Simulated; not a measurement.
```xyz
16
Lattice="-2.8681 4.9687 0.0004 -2.8686 -4.9690 0.0009 2.8671 -0.0001 5.7850" Properties=species:S:1:pos:R:3 pbc="T T T"
Mo    -1.4383    -2.4853    -0.0001
W     -1.4373    -2.4856     2.8841
Mo    -2.8723    -0.0010     0.0001
W     -2.8713    -0.0012     2.8843
W      0.0105     0.0048     0.0003
W     -0.0023    -0.0015     2.9021
W     -1.4235     2.4891     0.0005
W     -1.4363     2.4828     2.9023
N     -2.8544     3.3206     1.4637
N     -0.0162    -1.6654     4.2904
N     -1.4204     0.8363     1.4635
N     -1.4503     0.8190     4.2906
N     -4.3191     0.8187     1.4962
N      1.4481     0.8361     4.3222
N     -2.8851    -1.6657     1.4960
N      0.0141     3.3204     4.3223
```

The mixing enthalpy is taken against the end members in the WC type type (which need not be the stable form of MoN and WN), relaxed in the same cell and mesh.

Level of theory: PBE (plane waves to 420 eV, PAW). Spin–orbit coupling is left out; the runs are not spin-polarised; with elements this heavy it can move edges by tenths of an eV. Its k-point mesh 7×7×6, Fermi–Dirac width 0.05 eV.

Task: Give the composition and order of this alloy cell, and its volume, bond lengths and mixing enthalpy.

Result: A 16-atom cell of (Mo,W)N started in the WC type structure, site fractions Mo 0.250, W 0.750, short-range order 0.00 in the first shell of the mixed sites (0 is random, a negative value favours unlike neighbours), space group Cm at the end.
* **volume per atom**: 10.31 Å³
* **N–W bonds**: 2.188 Å on average, from 2.161 to 2.211 (36)
* **Mo–N bonds**: 2.233 Å on average, from 2.225 to 2.238 (12)
* **mixing enthalpy per site of the mixed sublattice**: -26 meV
* **departure of the mean lattice parameter from Vegard's line**: under 0.15 %, inside the noise of the relaxations
